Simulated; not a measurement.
An input (DFT with r2SCAN, PAW potentials and a 500 eV plane-wave cutoff, no spin-orbit coupling):

Input:
```yaml
crystal:
  lattice:
    - [3.7208487576, 2.1616351698, 3.0749984238]
    - [-3.7208487576, 2.1616351698, 3.0749984238]
    - [0, -4.3232703397, 3.0749984238]
  atoms:
    - { symbol: Cs, position: [0.0048576201, 0.0048576201, 0.0046252426] }
    - { symbol: Ge, position: [0.4915830371, 0.4915830371, 0.4914290973] }
    - { symbol: Cl, position: [0.5071970631, 0.034504997, 0.5060436977] }
    - { symbol: Cl, position: [0.034504997, 0.5071970631, 0.5060436977] }
    - { symbol: Cl, position: [0.5058772827, 0.5058772827, 0.0358782647] }
basis: { ecutwfc: 500, ecutrho_ratio: 4, xc_grid: 4, fft_grid_basis: typed }
kpoints: { mp_grid: { grid: [6, 6, 6] } }
hamiltonian:
  xc: r2scan
  dispersion: none
  pseudopotentials: { kind: paw }
scf: { occupations: { method: fermi_dirac, width: 0.05 }, convergence: { dr2_threshold: 0.0000000005 } }
output: { forces: true, stress: true }
checkpoint: { write: state.ck, write_every: 1000 }
```

Question: Which symmetry and how many k-points will the program report, and about how many plane waves at Γ?

Answer: Space group Cm (ITA 8) with 2 operations, k-points 68 of 216, and 3787 plane waves at Γ.

Question: And the final pressure?

Answer: 0.99 GPa (compression positive).

Single points use the geometry relaxed with PBEsol. The cells carry an imposed strain or load. Whether these cells are dynamically stable was not tested. The cell was made from CsGeCl3 (space group R3m, No. 160; a cell from a computed database, its experimental status unchecked) by this change: uniaxial strain ε_xx = −0.62 %.
